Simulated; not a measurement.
## Pulling apart rock-salt HfN on a (100) plane

A periodic column of 12 atoms of rock-salt HfN on a (100) plane, 13.6 Å high with a cross-section of 10.34 Å², is opened rigidly by δ between two planes (HfN and HfN) that lie 2.27 Å apart in the crystal; no atom relaxes. E is the energy per area over the closed crystal. It reaches 3.22 J/m² at δ = 3.5 Å and 3.421 J/m² at 7 Å, which is taken as W, the work of separation into unrelaxed faces. Rose's binding relation, made for metals, has E = W·[1 - (1 + t)·exp(-t)] with t = δ/λ, so each row gives a t, and t should be a line through zero in δ. At large t a small error in W moves t much: 1 % in W is about 0.05 at t = 3. Computed with PBE (plane waves to 420 eV, PAW). All rows share a 13×13×3 k mesh and Fermi-Dirac smearing of 0.1 eV (energies taken to zero smearing), without spin polarisation or spin-orbit coupling.

| δ (Å) | t | E (J/m²) |
|---|---|---|
| 0.30 | 0.72 | 0.558 |
| 0.45 | 1.08 | 1.008 |
| 0.60 | 1.44 | 1.448 |
| 0.80 | 1.91 | 1.950 |
| 1.00 | 2.32 | 2.304 |
| 1.70 | ? | ? |

Taking a straight line for t over the 5 complete rows: With u = δ - 0.63, the rows have u = -0.33000, -0.18000, -0.03000, 0.17000, 0.37000. Means: u 0, t 1.494. About the means, the sum of products is 0.70790 and the sum of squares of u is 0.30800; the slope is their ratio. Least squares gives t = 1.494 + 2.298·u. Residuals (row less fit): -0.016, 0.000, 0.015, 0.025, -0.024; standard error 0.024 (degrees of freedom: 3). The slope gives λ = 0.44 Å, and the line's value at δ = 0 is 0.05, where the relation has zero. The relation's largest opening stress is W/(e·λ) = 3.421/(2.718 × 0.44) × 10 = 29 GPa; the steepest step between computed openings has 30 GPa.

**Question.** What does the fit predict for t at δ = 1.70, and how far is the calculated value from it?

**Answer.** u = 1.07000, so t = 1.494 + 2.298 × 1.07000 = 3.953. The calculation gives 3.11, 0.843 below the prediction (35.3 % of the range of t in the table). The row lies outside the fitted rows, so this is an extrapolation.

 Openings of 0.15, 1.3, 2.2 and 2.8 Å were run too and aren't shown. Only series are tabulated where E rises all the way to W of 0.6 J/m² or more and the shown t lie near a line through zero, so the table doesn't show how often the relation holds.

In energy, the predicted t means E = 3.421 × [1 - (1 + 3.95)·exp(-3.95)] = 3.09 J/m², against 2.80 J/m² from the run.

Each row is one calculation, so residuals can be the form's limits or numerical noise.
